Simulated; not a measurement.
The parent structure is V$_{3}$O$_{5}$ (space group C2/c, No. 15; ferromagnetic).

```xyz
16
Lattice="4.9803 -2.4534 0.0000 4.9803 2.4534 0.0000 -2.6600 0.0000 6.4967" Properties=species:S:1:pos:R:3 pbc="T T T"
V     -0.6389     0.0308     4.6637
V      7.9396    -0.0308     1.8330
V      6.6097     0.0308     5.0813
V      0.6911    -0.0308     1.4154
V      3.6504     0.0000     3.2483
V      4.9803     0.0000     0.0000
O      5.1403    -0.7404     4.3003
O      2.1604     0.7404     2.1964
O      0.8304    -0.7404     5.4447
O      6.4703     0.7404     1.0519
O      4.0106     1.6799     0.3588
O      3.2901    -1.6799     6.1379
O      4.6201     1.6799     2.8896
O      2.6806    -1.6799     3.6071
O      2.9854     0.9449     4.8725
O      4.3154    -0.9449     1.6242
```

Cartesian axes are those of the cell as printed.

All numbers come from PBEsol, no spin-orbit coupling.

Base values:

| Item | Value |
|---|---|
| Magnetic state | ferromagnetic |
| Largest site moment | 1.32 μB |

One thing is altered: the cell is stretched by 1.71 % along y with no lateral relaxation, atoms relaxed at fixed cell.

Task: Predict the new magnetic state.

Result: The magnetic state remains ferromagnetic.

Task: How does this affect the energy relative to the base?

Result: The energy grows by 2.9 meV/atom.

Task: How does this affect the largest internal atomic displacement?

Result: The largest internal atomic displacement comes out as 0.017 Å.

Task: Predict the new largest site moment.

Result: The largest site moment hardly moves (1.32 μB against 1.37 μB).

Other magnetic orders, which the real material may have, were not ruled out. The cells carry an imposed strain or load. Whether these cells are dynamically stable was not tested. No Hubbard U is applied, and correlation can decide whether such a compound is a metal.
